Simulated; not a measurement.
Take Sr in the fcc (Cu type) structure (space group Fm-3m, No. 225; a = 6.0289 Å) as the base. Axes: x, y, z lie along the cube axes.

Level of theory: PBE (PAW; 420 eV plane waves; no spin-orbit coupling).

For the base:

```
Property            Value
---------------  --------
Pressure          0.0 GPa
Volume per atom  54.78 Å³
```

Modification: tensile biaxial strain of 0.50 % in the plane normal to [001], as in epitaxy on a mismatched substrate; the out-of-plane cell vector and the atoms relax.

Problem. What happens to the pressure and volume per atom?

Solution. The pressure (mean of the normal stresses, compression positive) remains 0.0 GPa; the volume per atom increases by 0.19 Å³ (54.78 Å³ → 54.97 Å³).

Whether these cells are dynamically stable was not tested.
